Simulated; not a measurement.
Consider SrO in the rock salt structure (space group Fm-3m, No. 225; a = 5.160 Å). Axes: x, y, z lie along the cube axes.

Method: r2SCAN, PAW, cutoff 500 eV, no spin-orbit coupling, earlier PAW set.

Before the change:

```
Property   Result
--------  -------
Band gap  3.80 eV
```

The change: a free-standing slab of 5 layers (10 atoms, 2 a layer) is cut normal to the z axis, with 15 Å of vacuum and the in-plane cell held at bulk.

How does this affect the gap character?

The gap character comes out as direct at Γ.

Predict the new band gap.

The band gap shrinks by 0.85 eV, from 3.80 eV to 2.95 eV.

Whether these cells are dynamically stable was not tested. k-point labels follow each cell's own Brillouin zone.
